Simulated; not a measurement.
Take PtS₂ in the CdI2 type structure (space group P-3m1, No. 164; a = 3.560 Å, c = 4.382 Å; layered; relaxed with 0.1 eV smearing) as the base. Axes: x lies along a and z along c of the hexagonal cell.

Method: PBEsol-D3(BJ), no spin-orbit coupling. This level pulls the layers much closer together than in real PtS₂, which is a semiconductor, and makes the base cell metallic; the results below are for this compressed stacking.

Base values:

```
Item                            Result
-----------------------------  -------
Shortest interatomic distance  2.374 Å
```

One thing is altered: uniaxial strain ε_zz = +3.00 %, all other strain components held at zero, atoms relaxed at fixed cell.

Predict the new shortest interatomic distance.

The shortest interatomic distance rises by 0.004 Å to 2.378 Å.

What happens to the stress?

The stress (xx, yy, zz, yz, xz, xy; compression positive) amounts to (-1.2, -1.2, -2.0, 0.0, 0.0, 0.0) GPa.

Whether these cells are dynamically stable was not tested. All final runs are without spin polarisation.
